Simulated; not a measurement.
The reference is KNbO3 (space group P4mm, No. 99).

```
KNbO3
1.0
    3.97498     0.00000     0.00000
    0.00000     3.97498     0.00000
    0.00000     0.00000     4.11021
Nb K O
1 1 3
Cartesian
  1.98749   1.98749   1.86088
  0.00000   0.00000   3.84515
  1.98749   1.98749   3.70431
  1.98749   0.00000   1.67799
  0.00000   1.98749   1.67799
```

Method: r2SCAN (PAW; 500 eV plane waves; no spin-orbit coupling), earlier PAW set.

One change was made to it. Results:

The shortest interatomic distance goes up by 0.008 bohr (3.484 bohr → 3.492 bohr); the c/a ratio decreases by 0.004 to 1.030; the gap character remains indirect, A → Γ; the density grows by 0.034 g/cm³, from 4.60 g/cm³ to 4.64 g/cm³.

### Question
What was done to the base?
(A) pressure 30 GPa
(B) pressure 0.9 GPa
(C) pressure 15 GPa
(D) pressure 4.5 GPa

### Answer
B, pressure 0.9 GPa. For comparison, the shortest interatomic distance in the other runs: pressure 15 GPa gives 3.559 bohr; pressure 4.5 GPa gives 3.518 bohr; pressure 30 GPa gives 3.537 bohr.

Load acts through the strain it causes; cell and atoms are relaxed under it. Stability against distortions was not tested. Competing high-pressure phases were not computed. This is not the structure that KNbO3 has at room temperature and ambient pressure.
